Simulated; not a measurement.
Br on the 1x1 (111) surface of fcc Ag, one in a 1x1 cell, energies for each (7.5 Å²). This is a full monolayer, with Br atoms only 2.9 Å apart. Energies are against ½ Br2(g), without zero-point or thermal terms; each row is named by its start.

Level of theory: PBE (plane waves to 420 eV, PAW).

Question: Which site has the lowest adsorption energy at this coverage?
A) hollow Ag-Ag-Ag over Ag at depth 4.7 Å
B) hollow Ag-Ag-Ag over Ag at depth 2.4 Å
C) top Ag
D) bridge Ag-Ag (span 2.9 Å)

Answer: C, top Ag. Adsorption energies: top Ag 0.02 eV; bridge Ag-Ag (span 2.9 Å) 0.07 eV; hollow Ag-Ag-Ag over Ag at depth 2.4 Å 0.08 eV; hollow Ag-Ag-Ag over Ag at depth 4.7 Å 0.08 eV. All are positive, so this crowded layer isn't bound against Br2 gas at any site. The order doesn't carry over to low coverage, where Br on Ag(111) prefers the hollows.
